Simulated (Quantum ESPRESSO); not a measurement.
A self-consistent single point of CoAl (P1, 2 atoms in the cell) with Quantum ESPRESSO

Method of the run: PBEsol, PSlibrary PAW (PBE) pseudopotentials (plane waves; Quantum ESPRESSO).

This input was run:

```fortran
&control
 calculation = 'scf'
 prefix = 'scf'
 outdir = './tmp/'
 pseudo_dir = './'
 tprnfor = .true.
 tstress = .true.
/
&system
 ibrav = 0
 nat = 2
 ntyp = 2
 ecutwfc = 50
 ecutrho = 300
 occupations = 'smearing'
 smearing = 'cold'
 degauss = 0.019992
 input_dft = 'pbesol'
/
&electrons
 conv_thr = 1.0e-11
 mixing_beta = 0.4
/
ATOMIC_SPECIES
Al    26.9815  Al.pbe-n-kjpaw_psl.1.0.0.UPF
Co    58.9332  Co.pbe-n-kjpaw_psl.1.0.0.UPF
ATOMIC_POSITIONS crystal
Al    0.50197200    0.49447600    0.49414400
Co   -0.00197200    0.00552400    0.00585600
K_POINTS automatic
12 12 12  0 0 0
CELL_PARAMETERS bohr
   5.40461672     0.00000000     0.00000000
   0.00000000     5.40461672     0.00000000
   0.00000000     0.00000000     5.40461672
```

Output (repeated stretches shortened):

```
     file Al.pbe-n-kjpaw_psl.1.0.0.UPF: wavefunction(s)  3S 3P renormalized
     file Co.pbe-n-kjpaw_psl.1.0.0.UPF: wavefunction(s)  4S 3D renormalized
     G-vector sticks info
     --------------------
     sticks:   dense  smooth     PW     G-vecs:    dense   smooth      PW
     Sum         697     465    145                13805     7497    1365

     bravais-lattice index     =            0
     lattice parameter (alat)  =       5.4046  a.u.
     unit-cell volume          =     157.8682 (a.u.)^3
     number of atoms/cell      =            2
     number of atomic types    =            2
     number of electrons       =        12.00
     number of Kohn-Sham states=           10
     kinetic-energy cutoff     =      50.0000  Ry
     charge density cutoff     =     300.0000  Ry
     scf convergence threshold =      1.0E-11
     mixing beta               =       0.4000
     number of iterations used =            8  plain     mixing
     Exchange-correlation= PBESOL
                           (   1   4  10   8   0   0   0)

     crystal axes: (cart. coord. in units of alat)
               a(1) = (   1.000000   0.000000   0.000000 )
               a(2) = (   0.000000   1.000000   0.000000 )
               a(3) = (   0.000000   0.000000   1.000000 )

     reciprocal axes: (cart. coord. in units 2 pi/alat)
               b(1) = (  1.000000  0.000000  0.000000 )
               b(2) = (  0.000000  1.000000  0.000000 )
               b(3) = (  0.000000  0.000000  1.000000 )

     ./Al.pbe-n-kjpaw_psl.1.0.0.UPF
     Pseudo is Projector augmented-wave + core cor, Zval =  3.0
     Shape of augmentation charge: PSQ
     Using radial grid of 1135 points,  6 beta functions with:
     Q(r) pseudized with 0 coefficients

     ./Co.pbe-n-kjpaw_psl.1.0.0.UPF
     Pseudo is Projector augmented-wave + core cor, Zval =  9.0
     Shape of augmentation charge: PSQ
     Using radial grid of 1193 points,  6 beta functions with:
     Q(r) pseudized with 0 coefficients

     atomic species   valence    mass     pseudopotential
     Al                3.00    26.98150     Al( 1.00)
     Co                9.00    58.93320     Co( 1.00)

     No symmetry found

   Cartesian axes

     site n.     atom                  positions (alat units)
         1        Al     tau(   1) = (   0.5019720   0.4944760   0.4941440  )
         2        Co     tau(   2) = (  -0.0019720   0.0055240   0.0058560  )

     number of k points=   868  Marzari-Vanderbilt smearing, width (Ry)=  0.0200

     Number of k-points >= 100: set verbosity='high' to print them.

     Dense  grid:    13805 G-vectors     FFT dimensions: (  30,  30,  30)

     Smooth grid:     7497 G-vectors     FFT dimensions: (  25,  25,  25)

     Initial potential from superposition of free atoms

     starting charge      11.9975, renormalised to      12.0000

     Self-consistent Calculation

     iteration #  1     ecut=    50.00 Ry     beta= 0.40
     Davidson diagonalization with overlap
     ethr =  1.00E-02,  avg # of iterations =  4.6

     total energy              =    -198.19427342 Ry
     estimated scf accuracy    <       0.14349556 Ry

     iteration #  2     ecut=    50.00 Ry     beta= 0.40
     Davidson diagonalization with overlap
     ethr =  1.20E-03,  avg # of iterations =  2.3
     Minimization algorithm failed to find Fermi energy: reverting to bisection
     Possible cause: smearing is larger than the electronic band-gap.

     total energy              =    -198.21093957 Ry
     estimated scf accuracy    <       0.54023791 Ry

     iteration #  3     ecut=    50.00 Ry     beta= 0.40
     Davidson diagonalization with overlap
     ethr =  1.20E-03,  avg # of iterations =  2.0

     total energy              =    -198.25753778 Ry
     estimated scf accuracy    <       0.00939255 Ry

   [... 7 blocks of this kind left out ...]

     iteration # 11     ecut=    50.00 Ry     beta= 0.40
     Davidson diagonalization with overlap
     ethr =  4.73E-11,  avg # of iterations =  1.0

     total energy              =    -198.26005403 Ry
     estimated scf accuracy    <          1.1E-11 Ry

     iteration # 12     ecut=    50.00 Ry     beta= 0.40
     Davidson diagonalization with overlap
     ethr =  1.00E-13,  avg # of iterations =  5.9

     End of self-consistent calculation

     Number of k-points >= 100: set verbosity='high' to print the bands.

     the Fermi energy is    11.9414 ev

!    total energy              =    -198.26005403 Ry
     estimated scf accuracy    <          1.5E-12 Ry
     smearing contrib. (-TS)   =      -0.00056788 Ry
     internal energy E=F+TS    =    -198.25948615 Ry

     The total energy is F=E-TS. E is the sum of the following terms:
     one-electron contribution =      -8.71009138 Ry
     hartree contribution      =      18.93007767 Ry
     xc contribution           =     -35.05584365 Ry
     ewald contribution        =     -55.25465433 Ry
     one-center paw contrib.   =    -118.16897446 Ry

     convergence has been achieved in  12 iterations

     Forces acting on atoms (cartesian axes, Ry/au):

     atom    1 type  1   force =    -0.00308869    0.00862798    0.00914299
     atom    2 type  2   force =     0.00308869   -0.00862798   -0.00914299

     Total force =     0.018307     Total SCF correction =     0.000005

          total   stress  (Ry/bohr**3)                   (kbar)     P=      -71.32
  -0.00048269  -0.00000403  -0.00000427          -71.01       -0.59       -0.63
  -0.00000403  -0.00048571   0.00001193           -0.59      -71.45        1.76
  -0.00000427   0.00001193  -0.00048613           -0.63        1.76      -71.51

   JOB DONE.
```

The run converged in 12 iterations.

The starting cell has typed, rounded lattice constants, without a prior relaxation at this level. Its atoms were displaced at random from the sites of space group no. 221. Spin polarisation is off. With a pressure of about -7 GPa the cell is away from its equilibrium volume at this level.

Cost on one core of a shared machine: roughly 4 min.
